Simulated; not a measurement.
Start from Cr in the bcc (W type) structure (space group Im-3m, No. 229; non-magnetic).

```yaml
crystal:
  lattice:
    - [-1.41466, 1.41466, 1.41466]
    - [1.41466, -1.41466, 1.41466]
    - [1.41466, 1.41466, -1.41466]
  atoms:
    - { symbol: Cr, position: [0.00000, 0.00000, 0.00000] }
```

Cartesian axes are those of the cell as printed.

Computed with r2SCAN (plane waves to 500 eV, PAW, spin-orbit coupling left out).

Base values:

```
Property                         Value
-----------------------------  -------
Shortest interatomic distance  2.450 Å
Band gap                          zero
```

One thing is altered: a free-standing slab of 3 layers (3 atoms, 1 a layer) is cut normal to [110], with 15 Å of vacuum and the in-plane cell held at bulk.

Question: How does this affect the excess energy per area of both faces, shortest interatomic distance and band gap?

Answer: The excess energy per area of both faces (slab less bulk energy over the cell's area: twice a surface energy) amounts to 7.4 J/m² (uncertain by up to 0.08 J/m²); the shortest interatomic distance decreases by 0.055 Å, from 2.450 Å to 2.395 Å; the band gap is still zero.

The excess energy carries the mismatch between the slab's and the bulk's meshes. No phonon test of stability was made. Seeded moments were not kept for the base. The final runs are not spin-polarised. Real Cr is antiferromagnetic at low temperature and ambient pressure, an order that this cell doesn't hold.

The program is a quantum-chemistry and plane-wave code.
